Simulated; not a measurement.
# ZnTe under a change: Li interstitial (started 2.50 Å from the nearest host atom), symmetric start

Take a 16-atom supercell of ZnTe in the zinc blende structure (space group F-43m, No. 216; a = 6.113 Å) at its relaxed geometry as the base.

Modification: one Li atom is added in an open site, starting 2.50 Å from the nearest host atom, atoms relaxed at fixed cell.

Level of theory: plane-wave PAW DFT at the r2SCAN level (unnamed code 500 eV), scalar-relativistic without spin-orbit coupling. Settings: 4×4×4 k-points, 0.01 eV Fermi–Dirac smearing.

```yaml
pressure: 1.7 GPa (base 0.0 GPa)
largest_displacement_of_a_host_atom_from_its_site_in_the_perfect_cell: 0.06 Å
final_site_of_the_added_atom: 4 Zn at 2.70 Å and 6 Te at 3.06 Å
```

The magnetic state is the one reached from the starting moments; the real material's order can differ, and small cells can't hold many antiferromagnetic ones. In so small a cell the defect repeats every few ångströms: this is an ordered compound, not a dilute defect. A case with no gap was solved on a k-mesh chosen for an insulator, which is coarse for it. The defect started on the symmetric site and kept its symmetry, so it may sit on a saddle. Seeded moments were not kept for Li interstitial (started 2.50 Å from the nearest host atom). The defect cell is spin-polarised and ends with 0.0 μB.
